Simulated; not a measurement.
Step 1 of the relaxation of W vacancy + Zr on the W site in bcc W, charge 0: positions (Å) and forces (eV/Å). These are PBE, PAW (plane waves to 420 eV) values and carry that method's errors. 4×4×4 shifted k-points, no spin polarisation. The relaxation began from host sites. No random moves were made, so the site's symmetry is held.

```
53
Lattice="9.5529 0.0000 0.0000 0.0000 9.5529 0.0000 0.0000 0.0000 9.5529" Properties=species:S:1:pos:R:3:forces:R:3 pbc="T T T"
Zr     1.5921     1.5921     1.5921   -0.9990   -0.9990   -0.9990
W      0.0000     0.0000     3.1843   -0.6231   -0.6231    0.3118
W      1.5921     1.5921     4.7764    0.0397    0.0397    0.1240
W      0.0000     0.0000     6.3686   -0.0123   -0.0123    0.4868
W      1.5921     1.5921     7.9607   -0.1504   -0.1504   -0.0305
W      0.0000     3.1843     0.0000   -0.6231    0.3118   -0.6231
W      1.5921     4.7764     1.5921    0.0397    0.1240    0.0397
W      0.0000     3.1843     3.1843   -0.4314    0.4059    0.4059
W      1.5921     4.7764     4.7764   -0.0741    0.0411    0.0411
W      0.0000     3.1843     6.3686   -0.0249   -0.0574    0.0673
W      1.5921     4.7764     7.9607    0.0332    0.0453   -0.0799
W      0.0000     6.3686     0.0000   -0.0123    0.4868   -0.0123
W      1.5921     7.9607     1.5921   -0.1504   -0.0305   -0.1504
W      0.0000     6.3686     3.1843   -0.0249    0.0673   -0.0574
W      1.5921     7.9607     4.7764    0.0332   -0.0799    0.0453
W      0.0000     6.3686     6.3686    0.0917    0.0745    0.0745
W      1.5921     7.9607     7.9607   -0.2950    0.2652    0.2652
W      3.1843     0.0000     0.0000    0.3118   -0.6231   -0.6231
W      4.7764     1.5921     1.5921    0.1240    0.0397    0.0397
W      3.1843     0.0000     3.1843    0.4059   -0.4314    0.4059
W      4.7764     1.5921     4.7764    0.0411   -0.0741    0.0411
W      3.1843     0.0000     6.3686   -0.0574   -0.0249    0.0673
W      4.7764     1.5921     7.9607    0.0453    0.0332   -0.0799
W      3.1843     3.1843     0.0000    0.4059    0.4059   -0.4314
W      4.7764     4.7764     1.5921    0.0411    0.0411   -0.0741
W      3.1843     3.1843     3.1843    0.6475    0.6475    0.6475
W      4.7764     4.7764     4.7764   -0.1350   -0.1350   -0.1350
W      3.1843     3.1843     6.3686   -0.0277   -0.0277    0.1150
W      4.7764     4.7764     7.9607   -0.0700   -0.0700    0.0880
W      3.1843     6.3686     0.0000   -0.0574    0.0673   -0.0249
W      4.7764     7.9607     1.5921    0.0453   -0.0799    0.0332
W      3.1843     6.3686     3.1843   -0.0277    0.1150   -0.0277
W      4.7764     7.9607     4.7764   -0.0700    0.0880   -0.0700
W      3.1843     6.3686     6.3686   -0.0751    0.0475    0.0475
W      4.7764     7.9607     7.9607   -0.1384    0.0401    0.0401
W      6.3686     0.0000     0.0000    0.4868   -0.0123   -0.0123
W      7.9607     1.5921     1.5921   -0.0305   -0.1504   -0.1504
W      6.3686     0.0000     3.1843    0.0673   -0.0249   -0.0574
W      7.9607     1.5921     4.7764   -0.0799    0.0332    0.0453
W      6.3686     0.0000     6.3686    0.0745    0.0917    0.0745
W      7.9607     1.5921     7.9607    0.2652   -0.2950    0.2652
W      6.3686     3.1843     0.0000    0.0673   -0.0574   -0.0249
W      7.9607     4.7764     1.5921   -0.0799    0.0453    0.0332
W      6.3686     3.1843     3.1843    0.1150   -0.0277   -0.0277
W      7.9607     4.7764     4.7764    0.0880   -0.0700   -0.0700
W      6.3686     3.1843     6.3686    0.0475   -0.0751    0.0475
W      7.9607     4.7764     7.9607    0.0401   -0.1384    0.0401
W      6.3686     6.3686     0.0000    0.0745    0.0745    0.0917
W      7.9607     7.9607     1.5921    0.2652    0.2652   -0.2950
W      6.3686     6.3686     3.1843    0.0475    0.0475   -0.0751
W      7.9607     7.9607     4.7764    0.0401    0.0401   -0.1384
W      6.3686     6.3686     6.3686    0.0936    0.0936    0.0936
W      7.9607     7.9607     7.9607    0.1918    0.1918    0.1918
```

The cell's energy here lies 0.33 eV above the relaxed end, reached after 5 steps.
